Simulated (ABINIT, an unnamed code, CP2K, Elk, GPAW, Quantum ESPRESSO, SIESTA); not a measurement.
## One structure in several programs: K₂Se (Fm-3m, 3 atoms in the cell)

Self-consistent single point, at a second geometry (lattice scaled by 0.98). First geometry:

```
CELL_PARAMETERS angstrom
      0.00000     3.83595     3.83595
      3.83595     0.00000     3.83595
      3.83595     3.83595     0.00000
ATOMIC_POSITIONS crystal
  K  0.25000 0.25000 0.25000
  K  0.75000 0.75000 0.75000
  Se 0.00000 0.00000 0.00000
```

Shared settings, as the unnamed code writes them: kpoints.mp_grid.grid = 8 8 8; scf.occupations.method = fixed. Potentials and cutoffs stand in the table.

```
code                                                                                                                                 model  ΔF from the first geometry (meV/atom)  pressure (GPa)  gap on the mesh (eV)       cutoff
----------------  ------------------------------------------------------------------------------------------------------------------------  -------------------------------------  --------------  --------------------  -----------
SIESTA            LDA PW92, numerical atomic orbitals DZP, PseudoDojo LDA standard norm-conserving potentials (rewritten from UPF to PSML)                                  -14.7           -0.47                 1.826  grid 350 Ry
Quantum ESPRESSO                                                                       LDA (PZ), GBRV 1.5 ultrasoft (LDA) pseudopotentials                                  -13.8           -1.28                 2.019        40 Ry
unnamed                                                                                        LDA (PW92), default PAW files made with PBE                                  -13.9           -0.51                 2.021      default
ABINIT                                                     LDA (PW92), norm-conserving pseudopotentials (PseudoDojo nc-sr-04 LDA standard)                                  -14.1           -0.51                 2.020        43 Ha
Elk                                  LDA (PW92), all-electron FP-LAPW, Elk's shipped species files, APW+lo basis with extra local orbitals                                  -12.1               –                 2.037     rgkmax 8
CP2K                                                  LDA (Pade form), GPW, DZVP-MOLOPT-SR-GTH basis, GTH-PADE potentials (GTH_POTENTIALS)                                  -12.0           -0.34                 2.114  grid 500 Ry
GPAW                                                                         LDA (Perdew-Wang 92), GPAW PAW datasets LDA (gpaw-data 1.0.1)                                  -14.0           -0.56                 2.028       550 eV
```

For Quantum ESPRESSO (by 0.8 GPa) the energy change implies a higher mean pressure, against the two pressures, than for the other programs: a sign of finite-basis (Pulay) stress.

A dash marks a value that a program does not give, or that is left out as unsure.

Gaps are read on the mesh.

The spread over the programs that give each value: ΔF from the first geometry within 2.7 meV/atom; pressure within 0.94 GPa; gap on the mesh within 0.288 eV.

SIESTA and CP2K use small atom-centred bases, whose incompleteness enters pressures, forces and empty levels differently from a plane-wave cutoff. Elk treats all electrons, but the usual bases taken here (sphere radii, linearisation, local orbitals, empty states) were not tested for convergence, so the values are no reference for the others. The unnamed code's pressure is given at a fixed set of plane waves, as the other plane-wave codes print theirs. The same LDA comes in different parametrisations, which differ slightly. In the gap, SIESTA (by 0.195) lies more than 0.12 eV from the median of the plane-wave programs.

The starting cell comes from a database of computed structures (which also holds hypothetical and non-ambient phases and stackings), without a prior relaxation at this level. For this run, on top of that: lattice scaled by 0.98.

Left out of this page: FLEUR (with a known weakness of the program).

Keys are those of the unnamed code.
